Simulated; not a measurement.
The reference is LaF₃ in an idealised hexagonal structure (space group P6_3/mmc, No. 194; a = 4.1293 Å, c = 7.2869 Å), not the trigonal tysonite structure (P-3c1) of real LaF₃.

Perturbation: a hydrostatic pressure of 3 GPa.

Levels (PAW): PBEsol (420 eV, no spin-orbit coupling); HSE06 (420 eV, no SOC).

The geometry is relaxed with PBEsol.

PBEsol band gap: 6.13 eV

What does HSE06 give at this geometry for the band gap?

The band gap goes up by 3.48 eV (6.13 eV → 9.61 eV).

Single points use the geometry relaxed with PBEsol. HSE06 was sampled on its mesh, a few special points and the semilocal edge points, so its gap is an upper bound. Load acts through the strain it causes; cell and atoms are relaxed under it. No phonon test of stability was made.
